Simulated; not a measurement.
The (211) surface of fcc La in its 1x1 cell, outermost plane spacing 1.08 Å in the ideal cut

Level of theory: PBE (plane waves to 420 eV, PAW).

Set-up: 10 atoms, 9.7 Å thick at the start (thin: gaps and levels are the slab's own); mesh 10x4x1; 0.1 eV smearing; dipole correction on; all atoms relaxed; held to the start's symmetry, so lower structures may exist; no spin, no spin-orbit, no U.

- surface energy (mean of both faces): 0.79 J/m²
- surface energy before relaxation: 0.82 J/m²
- work function of the top face: 3.00 eV
- energy released by relaxation: 0.12 eV
- cost: roughly 9 core-minutes
